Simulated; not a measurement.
**CsPbCl3: response to strain**

Start from CsPbCl₃ in the cubic perovskite structure (space group Pm-3m, No. 221; a = 5.521 Å). Axes: x, y, z lie along the cube axes.

Strains are applied to the cell and any free atomic positions relax; under biaxial strain the out-of-plane vector relaxes too.

Level of theory: LDA/PAW, no spin-orbit coupling.

```tsv
biaxial strain, plane normal [111], relaxed out of plane (%)	out-of-plane strain (%)
-2.5	3.89
-2	3.10
-1.5	2.32
-1	1.52
-0.5	?
0	0.00
```

### Question
Fit ε⊥ = −νε + γε² (strains in %) to the rows shown and predict the withheld row.

### Answer
Least squares on the printed values gives ν = 1.51 (the biaxial Poisson response) and γ = 0.017 (largest residual 0.01 %); this predicts 0.76 %, and the run gives 0.76 %, in agreement.

Stability against distortions was not tested. Many cubic perovskites are stable only at high temperature; tilts and polar distortions were not tested. This is not the structure that CsPbCl3 has at room temperature and ambient pressure.
